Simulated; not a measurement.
Base system: HgTe in the zinc blende structure (space group F-43m, No. 216).

```xyz
2
Lattice="0.0000 3.2864 3.2864 3.2864 0.0000 3.2864 3.2864 3.2864 0.0000" Properties=species:S:1:pos:R:3 pbc="T T T"
Te     4.9296     4.9296     4.9296
Hg     0.0000     0.0000     0.0000
```

Cartesian axes are those of the cell as printed.

The values are results of r2SCAN (plane waves to 500 eV, PAW, spin-orbit coupling left out), not measurements.

Base values:

```
Quantity  Result
--------  ------
Band gap    zero
```

Perturbation: a free-standing slab of 6 layers (12 atoms, 2 a layer) is cut normal to [110], with 15 Å of vacuum and the in-plane cell held at bulk, and its atoms are relaxed.

Estimate the effect on the band gap.

The band gap goes from zero to 0.61 eV.

How does this affect the excess energy per area of both faces?

The excess energy per area of both faces (slab less bulk energy over the cell's area: twice a surface energy) is 0.3 J/m² (uncertain by up to 0.06 J/m²).

Slab and bulk use different k-meshes, which limits the precision of the excess energy. Spin-orbit coupling, missing from the scalar runs, can matter with Hg and Te. Whether these cells are dynamically stable was not tested. The final runs are not spin-polarised. The zero gap of bulk HgTe is a property of the material, a semimetal with inverted bands.

The program is an electronic-structure code.
